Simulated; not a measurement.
**A computed series for LiCl: point defects**

Take a 16-atom supercell of LiCl in the rock salt structure (space group Fm-3m, No. 225) at its relaxed geometry as the base.

```
CELL_PARAMETERS angstrom
      0.00000     5.11228     5.11228
      5.11228     0.00000     5.11228
      5.11228     5.11228     0.00000
ATOMIC_POSITIONS crystal
  Cl 0.00000 0.00000 0.00000
  Cl 0.00000 0.00000 0.50000
  Cl 0.00000 0.50000 0.00000
  Cl 0.00000 0.50000 0.50000
  Cl 0.50000 0.00000 0.00000
  Cl 0.50000 0.00000 0.50000
  Cl 0.50000 0.50000 0.00000
  Cl 0.50000 0.50000 0.50000
  Li 0.25000 0.25000 0.25000
  Li 0.25000 0.25000 0.75000
  Li 0.25000 0.75000 0.25000
  Li 0.25000 0.75000 0.75000
  Li 0.75000 0.25000 0.25000
  Li 0.75000 0.25000 0.75000
  Li 0.75000 0.75000 0.25000
  Li 0.75000 0.75000 0.75000
```

One neutral defect a cell, atoms relaxed at fixed cell.

The values are results of r2SCAN (plane waves to 500 eV, PAW, spin-orbit coupling left out), not measurements.

Candidates:
(a) K on a Li site
(b) H interstitial (started 2.00 Å from the nearest host atom)
(c) F on a Cl site

Order them by largest displacement of a host atom from its site in the perfect cell, highest first.

(c) F on a Cl site (0.41 Å), (a) K on a Li site (0.18 Å), (b) H interstitial (started 2.00 Å from the nearest host atom) (0.11 Å)

F, much smaller than Cl, leaves the centre of its site and binds to three of the six Li neighbours, at 1.89 Å, which pulls these Li atoms far from their sites. The cell is small, so the values are those of an ordered compound at a high defect concentration; dilute-limit values will differ. K on a Li site and F on a Cl site replace an ion by one of the same charge, so these cells are closed-shell and carry no moment.

The program is a first-principles code.
